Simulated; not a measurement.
The parent structure is SrO in the rock salt structure (space group Fm-3m, No. 225; a = 5.195 Å).

(Cell as relaxed with PBE.)

Levels (PAW): PBE (420 eV, no SOC); PBEsol (420 eV, no SOC).

Each level relaxes its own structure.

```tsv
base	PBE	PBEsol
volume per atom	17.53 Å³	16.80 Å³
lattice parameter a	5.195 Å	5.122 Å
band gap	3.33 eV	3.20 eV
```

One thing is altered: every lattice vector is stretched by 2.60 %, atoms relaxed at fixed cell.

```
quantity                  PBE  PBEsol
-------------  --------------  ------
pressure            -5.48 GPa       …
gap character     direct at Γ       …
electron mass  0.33 mₑ (at Γ)       …
```

Problem. Given the PBE results, estimate those of PBEsol.

Solution. 
- pressure, PBEsol: -6.06 GPa
- gap character, PBEsol: indirect, Γ → X
- electron mass, PBEsol: 1.2 mₑ along k, 0.41 mₑ across (at X)

PBE's pressure lies 0.58 GPa above PBEsol's; they disagree on the gap character. Neither level is exact; PBEsol is the comparison here, not a measurement.

The cells carry an imposed strain or load. Masses are band curvatures over ±0.01 Å⁻¹ around the edge. Along k means along the line from Γ to the band edge. No phonon test of stability was made.
